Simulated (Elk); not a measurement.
Band structure of CaAs2Ru2 (I4/mmm, 5 atoms in the cell).

```
Ca(AsRu)2
1.0
   -2.10539     2.10539     5.24089
    2.10539    -2.10539     5.24089
    2.10539     2.10539    -5.24089
Ca As Ru
1 2 2
Direct
  0.00000   0.00000   0.00000
  0.36594   0.36594   0.00000
  0.63406   0.63406   0.00000
  0.25000   0.75000   0.50000
  0.75000   0.25000   0.50000
```

Method of the run: PBEsol, all-electron FP-LAPW, Elk's shipped species files, LAPW+lo basis (Elk).

Settings: xctype = 22; rgkmax = 7.5; stype = 3; swidth = 0.00367493 Ha; ngridk = 6 6 6; gmaxvr = 16 1/bohr; nxoapwlo = 1.

The starting cell comes from a database of computed structures (which also holds hypothetical and non-ambient phases and stackings), without a prior relaxation at this level. Its lattice was rescaled by a random factor within 2.5 % of one. Spin polarisation is off. Values depend on the basis (sphere radii, cutoffs, local orbitals), which need not be converged.

Levels in eV from the Fermi level, bands 33 to 40:
```csv
point,33,34,35,36,37,38,39,40
Γ,-1.10,-0.43,-0.32,-0.32,0.86,0.93,1.89,2.32
X,-2.32,-1.23,-0.84,-0.79,-0.71,0.49,1.02,1.26
Y,-2.43,-1.27,-0.93,-0.86,-0.05,0.42,1.04,1.47
S,-1.80,-1.78,-1.65,0.33,0.77,0.96,2.54,2.72
Z,-0.41,-0.18,-0.18,0.42,0.93,1.05,2.39,2.67
S1,-1.80,-1.78,-1.65,0.33,0.77,0.96,2.54,2.73
N,-2.02,-2.02,-1.35,-0.69,0.90,1.74,1.95,2.80
P,-2.52,-0.99,-0.99,-0.81,-0.80,0.47,1.17,1.17
Y1,-2.43,-1.27,-0.93,-0.86,-0.05,0.42,1.04,1.47
```

Bands cross the Fermi level along this path, so the cell is metallic at this level.
